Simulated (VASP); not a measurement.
# SrTe: energy against strain

SrTe (rock salt, Fm-3m, 37.994 Å³/atom and stress up to 0.01 GPa in the relaxed cell, cube axes along x, y and z) under an equal strain ε along x and y, with z held. PBE in VASP (plane waves, PAW), 480 eV, 8×8×8 Γ-centred mesh, Gaussian smearing 0.05 eV; ions are relaxed, or left where forces stay under 0.02 eV/Å, within the symmetry of each cell.

Here s stands for strain and y for E less E0.

| strain (%) | E less E0 (meV/atom) |
|---|---|
| -3.00 | ? |
| -1.50 | 5.04 |
| -1.00 | 2.23 |
| -0.50 | 0.57 |
| 0.00 | 0.00 |
| 0.50 | 0.44 |
| 1.00 | 1.86 |
| 1.50 | 4.18 |

### Question
Fit y against s with a parabola, and predict the withheld value at s = -3.00.

### Answer
Least squares gives y = -0.005 - 0.2464·s + 2.0510·s². Residuals (row less fit): 0.061, -0.062, -0.061, 0.005, 0.055, 0.060, -0.060; standard error 0.074 (degrees of freedom: 4). Twice the quadratic coefficient over the volume, 2 × 2.0510 meV × 10⁴ × 0.1602 / 37.994 Å³, is the elastic constants 2(C11 + C12) = 173 ± 3 GPa (± standard error of the fit, which holds the terms cut off). At the withheld row, y = -0.005 - 0.2464 × (-3.0) + 2.0510 × (-3.0)² = 19.193 meV/atom. The calculation gives 20.98 meV/atom, 1.787 meV/atom above the prediction (8.5 % of the range of y in the table). The row lies outside the fitted rows, so this is an extrapolation. From the scatter of the fitted rows alone, a prediction at this place has a standard error of 0.281 meV/atom, so the miss is 6.4 times that.

A polynomial of degree 3 through the 12 other runs of the series gives 20.91 there, so most of the miss is curvature that the fit leaves out. Spin-orbit coupling is left out, which can shift these values for the heavy elements here. Rows are the converged runs of the series near zero and its far end, less any whose ions stayed unrelaxed beside relaxed ones; series whose fitted rows scatter by over a few per cent of the range, as at a crossing or softening among them, aren't shown in this form. Most that stay on the fit to the last digits aren't either.
